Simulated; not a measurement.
# A computed series for GaAs: alloy series

Base system: GaAs in the zinc blende structure (space group F-43m, No. 216; a = 5.667 Å).

The other end (x = 1) is CoAs in the zinc blende structure (space group F-43m, No. 216; ferromagnetic; a hypothetical phase, not in the database extracts checked): 17.73 Å³/atom, gap zero; this end may not be an ambient phase.

Co replaces a fraction x of Ga; each row is one arrangement (x, atoms in the cell, starting space group or random), fully relaxed.

Calculations: DFT with r2SCAN, PAW potentials and a 500 eV plane-wave cutoff, scalar-relativistic without spin-orbit coupling.

Notes on the quantities. deviation of the volume from the linear: Vegard-type) interpolation.

```csv
case,deviation of the volume from the linear,largest site moment
base,–,0.00 μB
"x(Co) = 0.25, 8 atoms, Amm2",+2.3 %,1.92 μB
"x(Co) = 0.5, 4 atoms, R3m",+4.9 %,1.87 μB
"x(Co) = 0.667, 6 atoms, P3m1",___,___
```

Question: What belongs in the blanks?

Answer: 
- x(Co) = 0.667, 6 atoms, P3m1, deviation of the volume from the linear: +0.3 %
- x(Co) = 0.667, 6 atoms, P3m1, largest site moment: 1.18 μB

Other magnetic orders, which the real material may have, were not ruled out. Each cell is one ordered arrangement of few atoms, which overstates ordering effects compared with a random alloy. Stability against distortions was not tested.
